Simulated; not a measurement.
Start from Mg2Ge in the anti-fluorite structure (space group Fm-3m, No. 225; a = 6.421 Å). Axes: x, y, z lie along the cube axes.

Method: PBE, spin-orbit coupling left out.

Strains are applied to the cell and any free atomic positions relax.

One change was made to it. Results:

The energy goes up by 4.4 meV/atom; the band gap becomes zero (base: 0.17 eV); the shortest interatomic distance decreases by 0.022 Å (2.780 Å → 2.758 Å).

Problem. What was done to the base?
A) uniaxial strain ε_xx = −2.40 %
B) uniaxial strain ε_zz = +1.51 %
C) uniaxial strain ε_xx = −0.52 %

Solution. A, uniaxial strain ε_xx = −2.40 %. For comparison, the band gap in the other runs: uniaxial strain ε_xx = −0.52 % gives 0.13 eV; uniaxial strain ε_zz = +1.51 % gives 0.14 eV.

No phonon test of stability was made. All final runs are without spin polarisation. The zero or small gap of Mg2Ge can change with the level of theory.
